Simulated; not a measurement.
**WO2 in the rutile structure (space group P4_2/mnm, No. 136)**

```xyz
6
Lattice="4.9549 0.0000 0.0000 0.0000 4.9549 0.0000 0.0000 0.0000 2.6710" Properties=species:S:1:pos:R:3 pbc="T T T"
W      0.0000     0.0000     0.0000
W      2.4775     2.4775     1.3355
O      3.8660     3.8660     1.3355
O      1.0889     1.0889     1.3355
O      3.5664     1.3886     0.0000
O      1.3886     3.5664     0.0000
```

Computed with PBEsol, no spin-orbit coupling. Settings: 10×10×17 k-points, 0.05 eV Fermi–Dirac smearing.

| Item | Result |
|---|---|
| Volume per atom | 10.93 Å³ |
| Density | 10.93 g/cm³ |
| Band gap | zero |
| Total energy | -3793.003 eV/atom (σ→0; compares only within this code and set-up) |

Stability against distortions was not tested. No Hubbard U is applied, and correlation can decide whether such a compound is a metal. The relaxation started from a P2_1/c cell of two formula units with evenly spaced W atoms along the chains, and ended in P4_2/mnm. This cell cannot hold the W–W pairs of the known monoclinic phase of WO2, so the result does not show that rutile is preferred over that phase. All final runs are without spin polarisation.
